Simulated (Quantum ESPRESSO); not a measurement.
Worked example: self-consistent single point of a (111) slab of NiSi2 (cut from a parent of space group no. 225; 6 atoms in the cell) in Quantum ESPRESSO.

Level of theory: PBE, PSlibrary PAW (PBE) pseudopotentials (plane waves; Quantum ESPRESSO 7.5).

The change in words: vacuum of 3 angstrom (first run: 14 Å). Reference geometry:
```xyz
6
Lattice="3.8140 0.0000 0.0000 1.9070 3.3030 0.0000 0.0000 0.0000 18.6711" Properties=species:S:1:pos:R:3 pbc="T T T"
Ni     0.0000     0.0000     7.7785
Ni     1.9070     1.1010    10.8926
Si     3.8140     2.2020     7.0000
Si     1.9070     1.1010     8.5570
Si     0.0000     0.0000    10.1141
Si     3.8140     2.2020    11.6711
```

Reference input (self-consistent single point, DFT, PBE, plane waves, PSlibrary PAW (PBE) pseudopotentials): ecutwfc = 50 Ry; ecutrho = 300 Ry; occupations = smearing; smearing = gaussian; degauss = 0.0073499 Ry; potentials = {Ni: Ni.pbe-n-kjpaw_psl.1.0.0.UPF, Si: Si.pbe-n-kjpaw_psl.1.0.0.UPF}; K_POINTS = automatic 5 5 1 0 0 0; conv_thr = 1e-10 Ry; mixing_beta = 0.4. This run's input differs from it in these lines:

```diff
@@ -28,8 +28,8 @@
 ATOMIC_POSITIONS crystal
-Ni    0.0000000000    0.0000000000    0.4166060000
-Ni    0.3333333333    0.3333333333    0.5833940000
-Si    0.6666666667    0.6666666667    0.3749110000
-Si    0.3333333333    0.3333333333    0.4583020000
-Si    0.0000000000    0.0000000000    0.5416980000
-Si    0.6666666667    0.6666666667    0.6250890000
+Ni    0.0000000000    0.0000000000    0.2970230000
+Ni    0.3333333333    0.3333333333    0.7029770000
+Si    0.6666666667    0.6666666667    0.1955390000
+Si    0.3333333333    0.3333333333    0.3985090000
+Si    0.0000000000    0.0000000000    0.6014910000
+Si    0.6666666667    0.6666666667    0.8044610000
 K_POINTS automatic
@@ -39,3 +39,3 @@
    0.5000000000     0.8660254038     0.0000000000
-   0.0000000000     0.0000000000     4.8954460757
+   0.0000000000     0.0000000000     2.0113146479
```

Output, abridged:

```
     Self-consistent Calculation

     iteration #  1     ecut=    50.00 Ry     beta= 0.40

---- Real-time Memory Report at c_bands before calling an iterative solver
           229 MiB given to the printing process from OS
            55 MiB allocation reported by mallinfo(arena+hblkhd)
------------------

     total energy              =    -557.83452892 Ry
     estimated scf accuracy    <       1.08548154 Ry

     iteration #  2     ecut=    50.00 Ry     beta= 0.40

---- Real-time Memory Report at c_bands before calling an iterative solver
           261 MiB given to the printing process from OS
   [... lines left out ...]

---- Real-time Memory Report at c_bands before calling an iterative solver
           270 MiB given to the printing process from OS
            89 MiB allocation reported by mallinfo(arena+hblkhd)
------------------

     total energy              =    -558.35845068 Ry
     estimated scf accuracy    <          1.6E-10 Ry

     iteration # 17     ecut=    50.00 Ry     beta= 0.40

---- Real-time Memory Report at c_bands before calling an iterative solver
           270 MiB given to the printing process from OS
            89 MiB allocation reported by mallinfo(arena+hblkhd)
------------------
     End of self-consistent calculation

     the Fermi energy is     8.4256 ev

!    total energy              =    -558.35845068 Ry
     estimated scf accuracy    <          4.3E-11 Ry
     smearing contrib. (-TS)   =      -0.00105788 Ry
     internal energy E=F+TS    =    -558.35739280 Ry

      -> PAW hartree energy AE =     184.93307624 Ry
      -> PAW hartree energy PS =    -184.24626659 Ry
      -> PAW xc energy AE      =    -418.51133504 Ry
      -> PAW xc energy PS      =     105.35755194 Ry
      -> total E_H with PAW    =      83.68791421 Ry
      -> total E_XC with PAW   =    -421.29728973 Ry

     convergence has been achieved in  17 iterations

     Forces acting on atoms (cartesian axes, Ry/au):

     atom    1 type  1   force =     0.00000000    0.00000000   -0.00169052
   [... lines left out ...]

     Total force =     0.044839     Total SCF correction =     0.000016

          total   stress  (Ry/bohr**3)                   (kbar)     P=      -28.00
  -0.00020215   0.00000000   0.00000000          -29.74        0.00        0.00
   0.00000000  -0.00020215   0.00000000            0.00      -29.74        0.00
   0.00000000   0.00000000  -0.00016668            0.00        0.00      -24.52

   JOB DONE.
```

The run converged in 17 iterations. Against the reference run the free energy goes down by 28.1 meV/atom and the largest force goes from 0.356 to 0.727 eV/Å. The full log also holds: “c_bands:  1 eigenvalues not converged”.

The starting cell has typed, rounded lattice constants, without a prior relaxation at this level. The slab is cut from that crystal, and its faces are unrelaxed. Its lattice was rescaled by up to half a per cent. Spin polarisation is off.

Cost on one core of a shared machine: roughly 40 s.
